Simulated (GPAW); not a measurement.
Input and output of a self-consistent single point for CaF₂ (Fm-3m, 3 atoms in the cell) (GPAW).

Method: PBE, GPAW PAW datasets PBE (gpaw-data 1.0.1) (plane waves; GPAW).

The change in words: lattice scaled by 0.98. Reference geometry:
```yaml
crystal:
  lattice:
    - [0.00000, 2.69045, 2.69045]
    - [2.69045, 0.00000, 2.69045]
    - [2.69045, 2.69045, 0.00000]
  atoms:
    - { symbol: Ca, position: [0.00000, 0.00000, 0.00000] }
    - { symbol: F, position: [0.75000, 0.75000, 0.75000] }
    - { symbol: F, position: [0.25000, 0.25000, 0.25000] }
```

Reference input (self-consistent single point, DFT PBE, plane waves, GPAW PAW datasets PBE (gpaw-data 1.0.1)): mode = pw; ecut = 950 eV; xc = PBE; kpts = 11 11 11; mesh shift (steps) = 0 0 0; occupations.name = fixed-uniform; nbands = -4; convergence.bands = -2; symmetry.symmorphic = false; symmetry.tolerance = 0.0005; maxiter = 100. This run's input differs from it in these lines:

```diff
@@ -5,8 +5,8 @@
 atoms = Atoms(['Ca', 'F', 'F'],
-              cell=[[0.000000, 2.690453, 2.690453],
-                    [2.690453, 0.000000, 2.690453],
-                    [2.690453, 2.690453, 0.000000]],
+              cell=[[0.000000, 2.636644, 2.636644],
+                    [2.636644, 0.000000, 2.636644],
+                    [2.636644, 2.636644, 0.000000]],
               positions=[[0.000000, 0.000000, 0.000000],
-                         [4.035680, 4.035680, 4.035680],
-                         [1.345227, 1.345227, 1.345227]],
+                         [3.954966, 3.954966, 3.954966],
+                         [1.318322, 1.318322, 1.318322]],
               pbc=True)
```

Log, with long lists cut:

```
     iter     time        total  log10-change:
                         energy   eigst   dens
iter:   1 --:--:--   -18.044030   +1.80
iter:   2 --:--:--   -17.837969   +0.49  -1.19
iter:   3 --:--:--   -17.221419   +0.28  -1.24
iter:   4 --:--:--   -17.217838   -0.03  -1.48
iter:   5 --:--:--   -17.742187   -0.16  -1.54
iter:   6 --:--:--   -17.279019   +0.04  -1.53
iter:   7 --:--:--   -17.260564   -0.53  -2.16
iter:   8 --:--:--   -17.260191   -0.72  -2.45
iter:   9 --:--:--   -17.270955c  -0.67  -2.72
iter:  10 --:--:--   -17.264504c  -0.80  -2.35
iter:  11 --:--:--   -17.262785c  -0.83  -2.48
   [... lines left out ...]
iter:  18 --:--:--   -17.259146c  -0.97  -4.11c
iter:  19 --:--:--   -17.259132c  -1.18  -3.81
iter:  20 --:--:--   -17.259132c  -1.37  -4.65c
iter:  21 --:--:--   -17.259138c  -1.44  -4.62c
iter:  22 --:--:--   -17.259134c  -1.54  -4.01c
iter:  23 --:--:--   -17.259133c  -1.64  -4.27c
iter:  24 --:--:--   -17.259133c  -1.75  -4.34c
   [... 51 lines left out ...]
iter:  76 --:--:--   -17.259132c  -6.91  -9.15c
iter:  77 --:--:--   -17.259132c  -7.09  -9.53c
iter:  78 --:--:--   -17.259132c  -7.28  -10.63c
iter:  79 --:--:--   -17.259132c  -7.28  -10.31c
iter:  80 --:--:--   -17.259132c  -7.47c -10.34c
Converged after 80 iterations.

Dipole moment: (-0.000000, -0.000000, -0.000000) |e|*Ang

Energy contributions relative to reference atoms: (reference = -23939.030803)

Kinetic:        +28.866898
Potential:      -24.844711
External:        +0.000000
XC:             -20.629700
Entropy (-ST):   +0.000000
Local:           -0.651619
SIC:             +0.000000
--------------------------
Free energy:    -17.259132
Extrapolated:   -17.259132

Showing only first 2 kpts
 Kpt  Band  Eigenvalues  Occupancy
  0    10      1.51014    2.00000
  0    11      1.51014    2.00000
  0    12      9.72020    0.00000
  0    13     11.32287    0.00000

  1    10      1.51808    2.00000
  1    11      1.51809    2.00000
  1    12     10.02673    0.00000
  1    13     11.31140    0.00000

Fermi level: 5.74481

Gap: 7.951 eV
Transition (v -> c):
   [... lines left out ...]
Direct gap: 8.210 eV
Transition at: (s=0, k=0, n=11, [0.00, 0.00, 0.00])
Energy (eV): -17.259132

Forces in eV/Ang:
  0 Ca    0.00000   -0.00000   -0.00000
  1 F     0.00000    0.00000   -0.00000
  2 F     0.00000   -0.00000   -0.00000

Stress tensor:
    -0.080145     0.000000     0.000000
     0.000000    -0.080145     0.000000
     0.000000     0.000000    -0.080145
Stress (GPa, Voigt): [-12.8407 -12.8407 -12.8407   0.       0.       0.    ]
```

The run converged in 80 iterations. GPAW prints stress with tension positive. Against the reference run the free energy goes up by 49.7 meV/atom and the gap on the mesh goes from 7.568 to 7.951 eV.

At such cutoffs GPAW's stress carries a finite-basis (Pulay) error, which enters relaxed cells too; its log prints stress with tension positive.

The starting cell comes from a database of computed structures (which also holds hypothetical and non-ambient phases and stackings), without a prior relaxation at this level. Its lattice was rescaled by a random factor within 2.5 % of one. For this run, on top of that: lattice scaled by 0.98.

Cost on one core of a shared machine: roughly 2 min.
